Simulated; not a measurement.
For ScPd3 (Pm-3m), PBEsol, DFPT electron-phonon coupling, linearised Boltzmann equation gives a transport coupling λ_tr = 0.257 and a Drude plasma energy ħω_p = 4.85 eV.

Q: Estimate the resistivity at 300 K from the high-temperature formula ρ = 2π λ_tr k_B T / (ħ ε₀ ω_p²), and say how the full Boltzmann solution compares.

A: The scattering rate is 1/τ = 2π λ_tr k_B T/ħ = 6.34e13 s⁻¹ and ω_p = 7.37e15 s⁻¹, so ρ ≈ 13.2 μΩ·cm. The Boltzmann solution gives 11.5 μΩ·cm, 0.87 times the estimate. The formula takes k_BT as large against the phonon energies and the electronic structure as constant near the Fermi level, and it fixes the form of the electron distribution; the full solution does not rest on these simplifications. Their separate shares in the difference were not computed.

A metal at this level (no band gap). Only scattering by harmonic phonons is included (no impurities, grain boundaries, electron-electron scattering or thermal expansion). Spin-orbit coupling is left out. The run warned that the eigensolver left some states short of its tolerance. Halving the electron mesh (20x20x20) moves the resistivity by up to 1 % at 300 K, the coupling by up to 5 %. Smearing 0.20 eV; phonons on a 4x4x4 q mesh, which this run doesn't test.

Formula and space group known from diffraction (Crystallography Open Database), not checked to be the room-temperature form: ScPd3 (Pm-3m).
